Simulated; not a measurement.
Abridged output:

```
Relaxation: its limit of steps is 50 (relax.max_steps)
Pseudopotential: Zr, paw, valence charge 12
Crystal: 2 atoms, lattice volume = 46.803 Å³
Basis set: ecut = 420 eV, 941 PW (Γ), exchange–correlation on 48×48×72 points (8 copies of the dense FFT grid, shifted against one another)
Bands: 16, of which v1, the nominal top of the filled ones, is band 12 counted from 1 (11 counted from 0)
Symmetry: 4 space group operations
k-points: 1276 of 4851
Functional: x = pbe(κ = 0.804, μ = 0.2195149727645171), c = pbe(β = 0.06672455060314922)
SCF iter   1: F=—  HF=-8367.705943 eV  |F-HF|=—  |Δ(HF+E_count)|=         —  Δρ=2.73e-3  dr2=1.31e-3  ethr=1.77e-3  ⟨swp⟩=4.8  Hψ=86503  notcnv=0
SCF iter   2: F=—  HF=-8367.705182 eV  |F-HF|=—  |Δ(HF+E_count)|=   7.61e-4  Δρ=1.65e-3  dr2=5.35e-4  ethr=5.46e-6  ⟨swp⟩=2.7  Hψ=45224  notcnv=0
SCF 1 converged in 7 iterations: F = -8367.705502 eV  dr2 = 2.20e-11
relax step   1: F+E_penalty+E_count = -8367.70550199 eV  Δ(F+E_penalty+E_count) = +0.000e0 eV  max|allowed force component| = 1.394e-4 eV/Å  Δτ_max = 0.0000 Å  (7 SCF iters, accepted)
SCF converged after 7 iterations
Free energy (F): -8367.705502 eV
Internal energy: -8367.635374 eV  (E = F + TS)
E sigma→0 (E₀):  -8367.670438 eV
Entropy (-TS):   -0.070128 eV (-35.064 meV/atom)
Fermi energy:    13.894090 eV
--- Forces (eV/Å), atoms counted from 1 ---
  atom   1  Zr     0.00000000    -0.00013938     0.00000000
  atom   2  Zr    -0.00000000     0.00013938    -0.00000000
--- Stress (GPa, compression-positive) ---
       -0.004491      -0.000000      -0.147053
       -0.000000      -0.008080      -0.000000
       -0.147053      -0.000000       0.000350
  P = ⅓ Tr σ = -0.0041 GPa (-0.041 kbar)
--- Relaxed structure (1 steps of the walk, 1 accepted, 0 SCFs on fresh bases) ---
  atoms:
    - { symbol: Zr, position: [0.6666666666499999, 0.3333333333000001, 0.7499999999999999] }
    - { symbol: Zr, position: [0.3333333333499999, 0.6666666667000001, 0.25] }
```

### Question
What was computed, and what are the main results?

### Answer
Zr, 2 atoms in the cell, with PBE (PAW; 420 eV plane waves; no spin-orbit coupling). The last SCF converged to F = -8367.705502 eV, or -4183.8528 eV per atom, at a pressure of 0.00 GPa. The total energy compares only with runs of the same code, potentials and settings.

The cells carry an imposed strain or load. Stability against distortions was not tested. The final runs are not spin-polarised. The cell was made from Zr in the hcp (Mg type) structure (space group P6_3/mmc, No. 194) by this change: tensor shear ε_xz = +0.29 %.

Keys are those of the program.
